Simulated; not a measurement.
Starting geometry of a relaxation of a model of amorphous Ge24S48, as a machine-learned potential (CHGNet) left it. It is a model cell: composition and starting density were chosen by hand, and all elements were melted together.

```
CELL_PARAMETERS angstrom
     12.63010     0.00000     0.00000
      0.00000    12.63010     0.00000
      0.00000     0.00000    12.63010
ATOMIC_POSITIONS crystal
  Ge 0.42209 0.26972 0.88118
  Ge 0.28087 0.37587 0.26119
  Ge 0.73609 0.61833 0.24674
  Ge 0.52963 0.94765 0.52143
  Ge 0.53068 0.56298 0.15802
  Ge 0.33165 0.60439 0.39206
  Ge 0.21427 0.12735 0.40218
  Ge 0.72143 0.27057 0.03058
  Ge 0.65598 0.91099 0.74590
  Ge 0.31003 0.56169 0.05946
  Ge 0.85517 0.09785 0.19365
  Ge 0.83563 0.31027 0.76759
  Ge 0.86034 0.59884 0.72379
  Ge 0.56769 0.69600 0.71669
  Ge 0.22757 0.83535 0.45888
  Ge 0.09148 0.67148 0.56374
  Ge 0.86903 0.05386 0.85197
  Ge 0.03544 0.93265 0.06119
  Ge 0.28637 0.83374 0.95530
  Ge 0.07834 0.47119 0.75418
  Ge 0.92806 0.63922 0.06338
  Ge 0.81042 0.88303 0.25510
  Ge 0.37733 0.03930 0.89442
  Ge 0.47964 0.11581 0.18288
  S  0.19551 0.86853 0.10329
  S  0.45081 0.90280 0.98522
  S  0.47542 0.55141 0.76118
  S  0.29363 0.36063 0.78392
  S  0.27727 0.65734 0.91529
  S  0.00506 0.60722 0.84237
  S  0.07282 0.24021 0.38554
  S  0.62936 0.63145 0.55979
  S  0.14465 0.68403 0.38681
  S  0.73952 0.97907 0.12376
  S  0.56840 0.09644 0.34765
  S  0.38174 0.66474 0.19389
  S  0.48454 0.96606 0.29146
  S  0.61453 0.49701 0.29922
  S  0.93789 0.40867 0.65571
  S  0.29981 0.19143 0.24929
  S  0.34389 0.17118 0.51800
  S  0.76845 0.19368 0.65418
  S  0.70464 0.93925 0.58072
  S  0.89665 0.22372 0.91662
  S  0.17905 0.96000 0.34692
  S  0.90501 0.10242 0.68215
  S  0.79364 0.26254 0.20019
  S  0.32383 0.17332 0.00067
  S  0.15139 0.38345 0.38718
  S  0.18937 0.44780 0.11810
  S  0.72422 0.76210 0.35085
  S  0.45613 0.45766 0.03668
  S  0.15805 0.82580 0.62040
  S  0.76542 0.44668 0.97888
  S  0.65573 0.67297 0.09562
  S  0.52468 0.51204 0.60599
  S  0.89581 0.54880 0.22052
  S  0.39283 0.76609 0.46242
  S  0.87616 0.01772 0.35127
  S  0.18314 0.53134 0.62420
  S  0.70845 0.75311 0.81461
  S  0.23030 0.95532 0.83814
  S  0.48245 0.85616 0.70690
  S  0.95665 0.90709 0.90162
  S  0.71178 0.42685 0.82426
  S  0.46529 0.13203 0.77087
  S  0.14727 0.34492 0.85514
  S  0.69329 0.03461 0.86878
  S  0.95787 0.80733 0.17348
  S  0.21030 0.11834 0.59179
  S  0.91819 0.68428 0.57149
  S  0.01862 0.09814 0.11820
```

These are PBE, scalar-relativistic without spin-orbit coupling (plane waves to 420 eV, PAW) values and carry that method's errors. Sampling: one k-point at (1/4, 1/4, 1/4); Fermi-Dirac width 0.05 eV; no spin polarisation. The cell is held.

Neighbours within Ge-Ge 2.85 Å, Ge-S 2.78 Å, S-S 2.39 Å count as bonded.

What does the relaxation do?

The energy falls by 59 meV/atom in 27 steps, and the largest force component goes from 1.50 to 0.023 eV/Å. The calculation finished and met its thresholds. Stress components of up to 0.6 GPa stay. Mean coordination at one set of cut-offs (metal atoms count anions alone where O, N, F or Cl are present): Ge 3.67 to 3.71, S 2.17 to 2.19.

Which 6 atoms move most, and how (Å, apart from the cell's own change and a common shift)?


```csv
atom,dx,dy,dz
Ge24,-0.43,1.26,-0.05
S37,0.03,0.96,-0.90
Ge21,-1.17,-0.59,-0.15
S61,0.47,0.28,-1.13
S67,0.99,0.74,0.16
Ge4,-0.55,0.88,-0.57
```
